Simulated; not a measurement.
**Response to strain in SnO**

Take SnO in the litharge type structure (space group P4/nmm, No. 129; layered, stacked along the Cartesian z axis) as the base.

```
CELL_PARAMETERS angstrom
      3.83710     0.00000     0.00000
      0.00000     3.83710     0.00000
      0.00000     0.00000     4.75861
ATOMIC_POSITIONS crystal
  Sn 0.50000 0.00000 0.24344
  Sn 0.00000 0.50000 0.75656
  O  0.00000 0.00000 0.00000
  O  0.50000 0.50000 0.00000
```

Cartesian axes are those of the cell as printed.

Strains are applied to the cell and any free atomic positions relax; under biaxial strain the out-of-plane vector relaxes too.

Level of theory: PBE-D3(BJ)/PAW, without spin-orbit coupling.

Notes on the quantities. pressure: mean of the normal stresses, compression positive.

| change | pressure | shortest interatomic distance |
|---|---|---|
| base | 0.0 GPa | 224.1 pm |
| biaxial strain −1.94 %, plane normal [001], relaxed out of plane | 2.3 GPa | 222.3 pm |
| biaxial strain −0.59 %, plane normal [001], relaxed out of plane | 0.7 GPa | 223.6 pm |
| biaxial strain +1.35 %, plane normal [001], relaxed out of plane | -1.4 GPa | 225.4 pm |
| biaxial strain +1.64 %, plane normal [001], relaxed out of plane | -1.7 GPa | 225.7 pm |
| isotropic strain −4.55 % | 9.0 GPa | 219.0 pm |
| isotropic strain −3.61 % | 6.5 GPa | 220.1 pm |
| uniaxial strain ε_yy = −0.77 % | 0.5 GPa | 223.5 pm |
| uniaxial strain ε_zz = +4.02 % | -0.7 GPa | 224.5 pm |
| tensor shear ε_yz = −0.62 % | 0.0 GPa | 224.0 pm |

No phonon test of stability was made. The final runs are not spin-polarised.
